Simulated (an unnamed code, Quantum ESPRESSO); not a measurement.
**BN (P6_3mc, 4 atoms in the cell) computed with different codes at matched settings**

Zone-centre phonon calculation, without LO–TO splitting (the longitudinal optical modes of this polar crystal lie higher than such a run gives).

```
CELL_PARAMETERS angstrom
      2.51308     0.00000     0.00000
     -1.25654     2.17639     0.00000
      0.00000     0.00000     4.15922
ATOMIC_POSITIONS crystal
  B  0.66667 0.33333 0.99972
  B  0.33333 0.66667 0.49972
  N  0.66667 0.33333 0.62528
  N  0.33333 0.66667 0.12528
```

Shared settings, as the unnamed code writes them: kpoints.mp_grid.grid = 10 10 6; scf.occupations.method = fermi_dirac; scf.occupations.width = 0.05 eV. Potentials and cutoffs stand in the table.

```tsv
code	model	highest zone-centre frequency (cm⁻¹)	cutoff
Quantum ESPRESSO	PBE, SSSP 1.1.2 efficiency (PBE) pseudopotentials	1145	45 Ry
unnamed code	PBE, PAW files	1144	default
```

The spread over the programs that give each value: highest zone-centre frequency about 1 cm⁻¹.

This mesh misses zone-boundary points where a band edge of such crystals can lie, so no gaps are given.

The starting cell comes from a database of computed structures (which also holds hypothetical and non-ambient phases and stackings), without a prior relaxation at this level. Its lattice was rescaled by a random factor within 2.5 % of one.

Keys are those of the unnamed code.
